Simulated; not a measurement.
Adsorption energy and surface dipole of H on the 1x1 (111) surface of fcc Pd, one in a 3x3 cell, started at the site 'hollow Pd-Pd-Pd over Pd at depth 4.5 Å', worked from the runs' numbers; total energies count from the potentials' own zero.

The numbers are results of PBE (plane waves to 420 eV, PAW), not measurements.

Slab: 37 atoms, 6.8 Å thick at the start under the adsorbate (thin: gaps and levels are the slab's own); k 4x4x1, smearing 0.1 eV, dipole-corrected; 18 atoms held, the rest relaxed; symmetry of the start imposed; no spin, no spin-orbit, no U, no dispersion correction. At the end it is bonded to 3 Pd. In PBE it is, or lies within 0.03 eV of, the lowest of the starts that converged.

| quantity | value |
|---|---|
| slab with the adsorbate | -251028.960 eV |
| clean slab, same cell and mesh | -251012.451 eV |
| reference, ½ H2(g) | -15.872 eV |
| area of the cell | 60.61 Å² |
| change of the step from the bottom to the top vacuum level | 0.036 eV |

What is the adsorption energy against this reference?

E(slab + adsorbate) − E(slab) − E(reference) = -0.64 eV, so in this state the adsorbate is more stable than in the reference, at a coverage of 1.65 a nm².
